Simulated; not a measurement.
Cs, response to strain

Consider Cs in the bcc (W type) structure (space group Im-3m, No. 229; a = 6.0072 Å; relaxed with 0.1 eV smearing). Axes: x, y, z lie along the cube axes.

Strains are applied to the cell and any free atomic positions relax.

Calculations: PBEsol (PAW; 420 eV plane waves; no SOC).

Notes on the quantities. energy relative to the base: free energy F.

```json
[
 {"case": "base", "volume per atom": "108.39 Å³", "energy relative to the base": "0 meV/atom"},
 {"case": "tensor shear ε_xy = +0.29 %", "volume per atom": "108.39 Å³", "energy relative to the base": "0.0 meV/atom"},
 {"case": "tensor shear ε_xy = +0.57 %", "volume per atom": "108.38 Å³", "energy relative to the base": "+0.1 meV/atom"},
 {"case": "tensor shear ε_xy = +1.43 %", "volume per atom": "108.37 Å³", "energy relative to the base": "+0.5 meV/atom"},
 {"case": "tensor shear ε_xy = +2.00 %", "volume per atom": "108.34 Å³", "energy relative to the base": "+0.9 meV/atom"},
 {"case": "tensor shear ε_xy = +1.14 %", "volume per atom": "108.37 Å³", "energy relative to the base": "+0.3 meV/atom"},
 {"case": "tensor shear ε_xy = +1.71 %", "volume per atom": "108.36 Å³", "energy relative to the base": "…"},
 {"case": "tensor shear ε_xy = +0.86 %", "volume per atom": "108.38 Å³", "energy relative to the base": "+0.2 meV/atom"}
]
```

Complete the table.


- tensor shear ε_xy = +1.71 %, energy relative to the base: +0.6 meV/atom

Whether these cells are dynamically stable was not tested. All final runs are without spin polarisation.
